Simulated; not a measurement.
Rock-salt TaC was calculated with PBE (PAW).

Settings: plane-wave cutoff 500 eV, 10×14×1 k mesh (along the axes of the cell as run), Fermi–Dirac smearing 0.05 eV, scalar-relativistic PAW data made under PBE.

Question: Predict the surface energy of the (110) face and work function of the (110) face.

Answer: 
* **surface energy of the (110) face**: 3.27 J/m²
* **work function of the (110) face**: 4.12 eV

The slab of 16 atoms is relaxed and unreconstructed.

Spin–orbit coupling is not included.

The computed numbers hold no vibrational or temperature effects.

It cost very roughly 22 core-minutes of CPU time.

The program is a first-principles code.
